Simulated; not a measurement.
**BaTiO$_{3}$ under load (space group P4mm): band-edge transport data**

```
CELL_PARAMETERS angstrom
      4.01468     0.00000     0.00000
      0.00000     4.01468     0.00000
      0.00000     0.00000     4.04462
ATOMIC_POSITIONS crystal
  Ba 0.50000 0.50000 0.58328
  Ti 0.00000 0.00000 0.09841
  O  0.00000 0.50000 0.06364
  O  0.50000 0.00000 0.06364
  O  0.00000 0.00000 0.55102
```

Computed with PBEsol with spin-orbit coupling, rigid bands (plane waves, PAW). Condition of this run: biaxial strain xx = yy = +1.5 %, z clamped with spin-orbit coupling. Cell: cell and atoms relaxed with PBEsol, then loaded as said.

- band gap: 1.80 eV
- electron conductivity mass (300 K, dilute): 0.45 (x), 0.45 (y), 9.6 (z) mₑ
- effective density of states N_c (300 K): 3.3e19 cm⁻³
- density-of-states mass, electrons: 1.20 mₑ
- Seebeck coefficient, n-type 1e19 cm⁻³, 300 K: -314 μV/K
- best n-type power factor at 300 K for τ = 10 fs (best axis; densities from 1e16 to 1e21 cm⁻³ tried, whether or not they can be reached): 13.2 μW/(cm·K²) at 3e20 cm⁻³

Rigid bands; masses and Seebeck coefficients take one relaxation time τ for all states and one kind of carrier; polarons and phonon drag are left out.
